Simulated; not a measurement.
A 53-atom cell of W vacancy + Zn on the W site in bcc W, charge 0, off equilibrium (a trial step of a relaxation that overshot, higher in energy than the start). The numbers are results of PBE, PAW (plane waves to 420 eV), not measurements. 4×4×4 shifted k-points, no spin polarisation. The relaxation began from host sites. No random moves were made, so the site's symmetry is held.

```
53
Lattice="9.553 0.000 0.000 0.000 9.553 0.000 0.000 0.000 9.553" Properties=species:S:1:pos:R:3 pbc="T T T"
Zn     1.477     1.477     1.477
W     -0.064    -0.064     3.211
W      1.581     1.581     4.668
W      0.005     0.005     6.446
W      1.505     1.505     8.113
W     -0.064     3.211    -0.064
W      1.581     4.668     1.581
W     -0.045     3.157     3.157
W      1.562     4.777     4.777
W      0.014     3.138     6.396
W      1.575     4.789     7.981
W      0.005     6.446     0.005
W      1.505     8.113     1.505
W      0.014     6.396     3.138
W      1.575     7.981     4.789
W      0.001     6.408     6.408
W      1.514     8.072     8.072
W      3.211    -0.064    -0.064
W      4.668     1.581     1.581
W      3.157    -0.045     3.157
W      4.777     1.562     4.777
W      3.138     0.014     6.396
W      4.789     1.575     7.981
W      3.157     3.157    -0.045
W      4.777     4.777     1.562
W      3.223     3.223     3.223
W      4.784     4.784     4.784
W      3.128     3.128     6.424
W      4.791     4.791     7.980
W      3.138     6.396     0.014
W      4.789     7.981     1.575
W      3.128     6.424     3.128
W      4.791     7.980     4.791
W      3.142     6.396     6.396
W      4.774     7.969     7.969
W      6.446     0.005     0.005
W      8.113     1.505     1.505
W      6.396     0.014     3.138
W      7.981     1.575     4.789
W      6.408     0.001     6.408
W      8.072     1.514     8.072
W      6.396     3.138     0.014
W      7.981     4.789     1.575
W      6.424     3.128     3.128
W      7.980     4.791     4.791
W      6.396     3.142     6.396
W      7.969     4.774     7.969
W      6.408     6.408     0.001
W      8.072     8.072     1.514
W      6.396     6.396     3.142
W      7.969     7.969     4.774
W      6.408     6.408     6.408
W      8.024     8.024     8.024
```

**Question.** Which atoms (counted from 1) feel the largest forces, and how far does the energy fall from this frame to the end of the relaxation?

**Answer.** 
```json
[
 {"atom": "W17", "Fx": "0.86", "Fy": "-1.46", "Fz": "-1.46", "size (eV/Å)": "2.23"},
 {"atom": "W41", "Fx": "-1.46", "Fy": "0.86", "Fz": "-1.46", "size (eV/Å)": "2.23"},
 {"atom": "W49", "Fx": "-1.46", "Fy": "-1.46", "Fz": "0.86", "size (eV/Å)": "2.23"},
 {"atom": "W5", "Fx": "1.05", "Fy": "1.05", "Fz": "-1.43", "size (eV/Å)": "2.05"},
 {"atom": "W13", "Fx": "1.05", "Fy": "-1.43", "Fz": "1.05", "size (eV/Å)": "2.05"},
 {"atom": "W37", "Fx": "-1.43", "Fy": "1.05", "Fz": "1.05", "size (eV/Å)": "2.05"}
]
```
From this frame to the relaxed end the energy falls by 1.92 eV. Most of that undoes the overshoot: from the host sites, relaxation releases only 0.23 eV.
